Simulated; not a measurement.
## What O → C does to BaTiO3

Take BaTiO$_{3}$ (space group P4mm, No. 99; a = 3.973 Å, c = 4.112 Å) as the base.

One thing is altered: full substitution O → C; the structure is relaxed again.

All numbers come from r2SCAN, PAW, 500 eV (no spin-orbit coupling), earlier PAW set. Γ-centred 11×11×11 mesh, Fermi–Dirac width 0.05 eV, for the changed cell.

| quantity | base | changed | shift |
|---|---|---|---|
| volume per atom | 12.98 Å³ | 15.15 Å³ | +2.17 Å³ |
| density | 5.97 g/cm³ | 4.85 g/cm³ | -1.12 g/cm³ |
| shortest interatomic distance | 1.822 Å | 2.115 Å | +0.2937 Å |
| band gap | 2.23 eV | zero | – |

Final structure:

```
CELL_PARAMETERS angstrom
      4.23082     0.00000     0.00000
      0.00000     4.23082     0.00000
      0.00000     0.00000     4.23082
ATOMIC_POSITIONS crystal
  Ti 0.50000 0.50000 0.50000
  Ba 0.00000 0.00000 0.00000
  C  0.50000 0.50000 0.00000
  C  0.50000 0.00000 0.50000
  C  0.00000 0.50000 0.50000
```

Stability against distortions was not tested. As relaxed here, BaTiC3 is a hypothetical phase, not in the database extracts checked. The final runs are not spin-polarised. On relaxing, BaTiC3 lost the polar tetragonal distortion of the parent and became an ideal cubic perovskite (Pm-3m). BaTiC3 has a high density of states at the Fermi level and may be magnetic at this level.
